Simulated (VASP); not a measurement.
# GaAs: energy against strain

GaAs (zinc blende, F-43m, 22.018 Å³/atom and stress up to 0.20 GPa in the relaxed cell, cube axes along x, y and z) under a strain ε along a cube axis (axis z), the other axes held. LDA in VASP (plane waves, PAW), 480 eV, 10×10×10 Γ-centred mesh, Gaussian smearing 0.05 eV; ions are relaxed, or left where forces stay under 0.02 eV/Å, within the symmetry of each cell.

Here s stands for strain and y for E less E0.

```
strain (%)  E less E0 (meV/atom)
----------  --------------------
-1.50                       2.30
-1.00                       1.12
-0.50                       0.36
0.00                        0.00
0.50                        0.05
1.00                        0.50
1.50                        1.33
3.00                           ?
```

Task: Fit y against s with a parabola, and predict the withheld value at s = 3.00.

Result: Least squares gives y = 0.003 - 0.3186·s + 0.8057·s². Residuals (row less fit): 0.006, -0.007, -0.004, -0.003, 0.005, 0.010, -0.008; standard error 0.009 (degrees of freedom: 4). Twice the quadratic coefficient over the volume, 2 × 0.8057 meV × 10⁴ × 0.1602 / 22.018 Å³, is the elastic constant C11 = 117.3 ± 0.6 GPa (± standard error of the fit, which holds the terms cut off). At the withheld row, y = 0.003 - 0.3186 × 3.0 + 0.8057 × 3.0² = 6.299 meV/atom. The calculation gives 6.18 meV/atom, 0.119 meV/atom below the prediction (1.9 % of the range of y, the withheld value included). The row lies outside the fitted rows, so this is an extrapolation. From the scatter of the fitted rows alone, a prediction at this place has a standard error of 0.033 meV/atom, so the miss is 3.6 times that.

A polynomial of degree 3 through the 12 other runs of the series gives 6.17 there, so most of the miss is curvature that the fit leaves out. Rows are the converged runs of the series near zero and its far end; series whose fitted rows scatter by over a few per cent of the range, as at a crossing or softening among them, aren't shown in this form, nor equations of state whose B0' disagrees with the runs' pressures. Most that stay on the fit to the last digits aren't either.
